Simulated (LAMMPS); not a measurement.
Molecular dynamics of a melt of C (diamond structure), 512 atoms, cooled from 5500 K to 300 K at 5e+13 K/s, at a fixed density of 2.0 g/cm³.

Level of theory: classical MD, pair style gw, file SiC.gw, run in LAMMPS.

Problem. What does the simulation give for the state found, the pressure at the imposed density, the internal energy (potential plus kinetic) per atom?

Solution. state found: glass; pressure at the imposed density: -12.6 GPa; internal energy per atom: -5.315 eV (one sample).

Caution: the potential SiC.gw is made for SiC, not for the elements. Caution: at ambient pressure real C sublimes or decomposes before or as it melts, so this liquid is the model's.
